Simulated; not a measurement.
A run: Si3N4 with a change (pressure −1 GPa); PBEsol (PAW; 420 eV plane waves; no SOC).

Input:

Input:
```yaml
crystal:
  lattice:
    - [-3.2273773329, 3.2273773329, 3.2273773329]
    - [3.2273773329, -3.2273773329, 3.2273773329]
    - [3.2273773329, 3.2273773329, -3.2273773329]
  atoms:
    - { symbol: N, position: [0.5614872456, 0.5614872456, 0.5614872456] }
    - { symbol: N, position: [0.4385127544, 0.5, 0] }
    - { symbol: N, position: [0.5, 0, 0.9385127544] }
    - { symbol: N, position: [0, 0.4385127544, 0.5] }
    - { symbol: N, position: [0.9385127544, 0.5, 0] }
    - { symbol: N, position: [0.0614872456, 0.0614872456, 0.0614872456] }
    - { symbol: N, position: [0, 0.9385127544, 0.5] }
    - { symbol: N, position: [0.5, 0, 0.4385127544] }
    - { symbol: Si, position: [0.25, 0.125, 0.875] }
    - { symbol: Si, position: [0.875, 0.25, 0.125] }
    - { symbol: Si, position: [0.75, 0.375, 0.625] }
    - { symbol: Si, position: [0.625, 0.75, 0.375] }
    - { symbol: Si, position: [0.125, 0.875, 0.25] }
    - { symbol: Si, position: [0.375, 0.625, 0.75] }
basis: { ecutwfc: 420, ecutrho_ratio: 4, xc_grid: 2, fft_grid_basis: typed }
kpoints: { mp_grid: { grid: [6, 6, 6] } }
hamiltonian:
  xc: pbesol
  dispersion: none
  pseudopotentials: { kind: paw }
scf: { occupations: { method: fermi_dirac, width: 0.05 } }
relax: { f_tol: 0.01, max_steps: 60, cell: { stress_tol: 0.02, p_target: -1.0 } }
output: { forces: true, stress: true }
checkpoint: { write: state.ck, write_every: 1000 }
```

Output (explanatory and most iteration lines left out):

```
Relaxation: its limit of steps is 60 (relax.max_steps)
Pseudopotential: N, paw, valence charge 5
Pseudopotential: Si, paw, valence charge 4
Crystal: 14 atoms, lattice volume = 134.465 Å³
Basis set: ecut = 420 eV, 2659 PW (Γ), exchange–correlation on 80×80×80 points (8 copies of the dense FFT grid, shifted against one another)
Bands: 46, of which v1, the nominal top of the filled ones, is band 32 counted from 1 (31 counted from 0)
Symmetry: 24 space group operations
Space group: I-43d (ITA 220), of the structure as read, at distance tolerance 5.1e-5 Å
k-points: 16 of 216 (time reversal used)
Functional: x = pbesol(κ = 0.804, μ = 0.12345679012345678), c = pbesol(β = 0.046)
SCF iter   1: F=—  HF=-6772.676476 eV  |F-HF|=—  |Δ(HF+E_count)|=         —  Δρ=1.18e-2  dr2=1.74e-1  ethr=1.77e-3  ⟨swp⟩=6.7  Hψ=3720  notcnv=0  defer=23
SCF iter   2: F=—  HF=-6772.625597 eV  |F-HF|=—  |Δ(HF+E_count)|=   5.09e-2  Δρ=2.32e-3  dr2=5.00e-3  ethr=2.72e-4  ⟨swp⟩=2.3  Hψ=1367  notcnv=0  defer=111
SCF 1 converged in 6 iterations: F = -6772.625250 eV  dr2 = 3.08e-9
relax step   1: F+E_penalty+E_count = -6772.62525027 eV  Δ(F+E_penalty+E_count) = +0.000e0 eV  max|allowed force component| = 9.386e-6 eV/Å  Δτ_max = 0.0000 Å  P = +0.002 GPa  Ω = 134.465 Å³  (6 SCF iters, dr2 threshold 1.00e-7 eV, accepted)
[... steps on the carried basis left out ...]
relax step   6: F+E_penalty+E_count = -6772.62377462 eV  Δ(F+E_penalty+E_count) = -1.364e-11 eV  max|allowed force component| = 3.871e-4 eV/Å  Δτ_max = 0.0000 Å  P = -1.002 GPa  Ω = 134.987 Å³  stress off target by 2.38e-3 GPa  SCF on the basis re-selected at this cell (its energy is not comparable with the rows above)  (4 SCF iters)
SCF converged after 4 iterations
Free energy (F): -6772.623775 eV
Internal energy: -6772.623775 eV  (E = F + TS)
E sigma→0 (E₀):  -6772.623775 eV
Fermi energy:    11.337558 eV
--- Forces (eV/Å), atoms counted from 1 ---
  atom   1  N      0.00038712     0.00038712     0.00038712
  atom   2  N      0.00038712    -0.00038712    -0.00038712
  atom   3  N     -0.00038712    -0.00038712     0.00038712
  atom   4  N     -0.00038712     0.00038712    -0.00038712
  atom   5  N      0.00038712    -0.00038712    -0.00038712
  atom   6  N      0.00038712     0.00038712     0.00038712
  atom   7  N     -0.00038712     0.00038712    -0.00038712
  atom   8  N     -0.00038712    -0.00038712     0.00038712
  atom   9  Si    -0.00000000     0.00000000    -0.00000000
  atom  10  Si    -0.00000000     0.00000000     0.00000000
  atom  11  Si    -0.00000000    -0.00000000    -0.00000000
  atom  12  Si    -0.00000000    -0.00000000     0.00000000
  atom  13  Si     0.00000000     0.00000000    -0.00000000
  atom  14  Si     0.00000000     0.00000000     0.00000000
--- Stress (GPa, compression-positive) ---
       -1.002379      -0.000000       0.000000
       -0.000000      -1.002379       0.000000
        0.000000       0.000000      -1.002379
  P = ⅓ Tr σ = -1.0024 GPa (-10.024 kbar)
--- Relaxed structure (4 steps of the walk, 4 accepted, 2 SCFs on fresh bases) ---
  cell:  # Å, volume = 134.9867 Å³
    - [-3.2315460753440655, 3.2315460753440655, 3.2315460753440655]
    - [3.2315460753440655, -3.2315460753440655, 3.2315460753440655]
    - [3.2315460753440655, 3.2315460753440655, -3.2315460753440655]
  atoms:
    - { symbol: N, position: [0.5617980143137261, 0.5617980143137261, 0.5617980143137261] }
    - { symbol: N, position: [0.43820198568627394, 0.5, 0.0] }
    - { symbol: N, position: [0.5000000000000002, 0.0, 0.9382019856862742] }
    - { symbol: N, position: [0.0, 0.43820198568627394, 0.5] }
    - { symbol: N, position: [0.9382019856862742, 0.5000000000000002, 0.0] }
    - { symbol: N, position: [0.06179801431372605, 0.06179801431372605, 0.06179801431372605] }
    - { symbol: N, position: [0.0, 0.9382019856862742, 0.5000000000000002] }
    - { symbol: N, position: [0.5, 0.0, 0.43820198568627394] }
    - { symbol: Si, position: [0.25, 0.12499999999999997, 0.875] }
    - { symbol: Si, position: [0.875, 0.24999999999999994, 0.12500000000000006] }
    - { symbol: Si, position: [0.75, 0.37500000000000006, 0.625] }
    - { symbol: Si, position: [0.6249999999999999, 0.75, 0.37500000000000006] }
    - { symbol: Si, position: [0.12500000000000008, 0.875, 0.24999999999999997] }
    - { symbol: Si, position: [0.37500000000000006, 0.625, 0.75] }
```

Load acts through the strain it causes; cell and atoms are relaxed under it. No phonon test of stability was made. The cell was made from Si$_{3}$N$_{4}$ (space group I-43d, No. 220: the hypothetical cubic willemite-II-type polymorph with four-coordinated Si, not the known α, β or spinel phase) by this change: pressure −1 GPa.
